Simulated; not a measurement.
## W, pressure series

Start from W in the bcc (W type) structure (space group Im-3m, No. 229).

W is taken in the cubic space group Im-3m (No. 229), the bcc (W type) structure, Pearson symbol cI2. Lattice parameters: a = b = c = 3.184 Å, α = β = γ = 90.00°. W on 2a has 8 W at 2.757 Å and 6 W at 3.184 Å. (Neighbours: up to the widest gap in distance over summed covalent radii, below 1.35, at either atom.)
(The calculation used a cell of 1 atom; values per cell refer to that cell.)

Cell and atoms are relaxed at each pressure.

Calculations: Kohn–Sham DFT with the PBE functional, run with PAW and 420 eV plane waves, no spin-orbit coupling, earlier PAW set.

Notes on the quantities. enthalpy: H = E + PV relative to the base's energy.

```
case                   enthalpy      density  shortest interatomic distance
----------------  -------------  -----------  -----------------------------
base                          –  18.92 g/cm³                        2.757 Å
pressure −2 GPa   -0.20 eV/atom            …                              …
pressure −1 GPa   -0.10 eV/atom  18.86 g/cm³                        2.760 Å
pressure 1.8 GPa  +0.18 eV/atom  19.03 g/cm³                        2.752 Å
pressure 4.2 GPa  +0.42 eV/atom  19.18 g/cm³                        2.745 Å
pressure 9 GPa    +0.89 eV/atom  19.45 g/cm³                        2.732 Å
pressure 18 GPa   +1.76 eV/atom  19.95 g/cm³                        2.709 Å
pressure 30 GPa   +2.89 eV/atom  20.56 g/cm³                        2.682 Å
pressure 45 GPa   +4.26 eV/atom  21.25 g/cm³                        2.652 Å
pressure 60 GPa   +5.58 eV/atom  21.90 g/cm³                        2.626 Å
```

Some entries are withheld; estimate them.


- pressure −2 GPa, density: 18.79 g/cm³
- pressure −2 GPa, shortest interatomic distance: 2.763 Å

Load acts through the strain it causes; cell and atoms are relaxed under it. Whether these cells are dynamically stable was not tested. Competing high-pressure phases were not computed. All final runs are without spin polarisation.
